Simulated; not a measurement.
ZnS under load (space group I-4m2), r2SCAN with spin-orbit coupling, rigid bands. Condition of this run: biaxial stress xx = yy = -1 GPa (compression positive) (the target of the relaxation). Band gap 2.60 eV, N_c = 2.20e18 cm⁻³ and N_v = 1.98e19 cm⁻³ at 300 K, conductivity masses along y (a = (0.00, 2.72, 2.66) Å; b = (2.72, 0.00, 2.66) Å; c = (2.72, 2.72, 0.00) Å) of 0.203 mₑ (electrons) and 0.820 mₑ (holes). Take k_BT = 0.02585 eV.

**Question.** A film of it is 5 nm thick, with its normal along the direction named. Estimate the confinement energies in an infinite well.

**Answer.** ħ²π²/(2m t²) = 0.376 eV·nm²/(m/mₑ × t²) gives 74.1 meV for electrons and 18.3 meV for holes, so the gap would widen to about 2.69 eV. Finite barriers and nonparabolic bands lower this, and with several valleys or bands the heaviest mass along the normal sets the lowest level, not this average.

**Question.** What thermal injection velocity √(2k_BT/πm) limits a ballistic channel along the direction named?

**Answer.** 1.19e7 cm/s for electrons and 5.94e6 cm/s for holes, a ratio of √(m_h/m_e) = 2.01, for dilute carriers.

**Question.** Find the intrinsic carrier density and the intrinsic Fermi level.

**Answer.** n_i = √(N_c N_v) exp(−E_g/2k_BT) = 6.60e18 × exp(−50.29) = 9.5e-4 cm⁻³. The level lies (k_BT/2) ln(N_v/N_c) = 28 meV from mid-gap (positive towards the conduction band). Each 0.1 eV added to the gap lowers n_i by a factor of 6.9.

Rigid bands with the computed gap; masses take one relaxation time for all states.
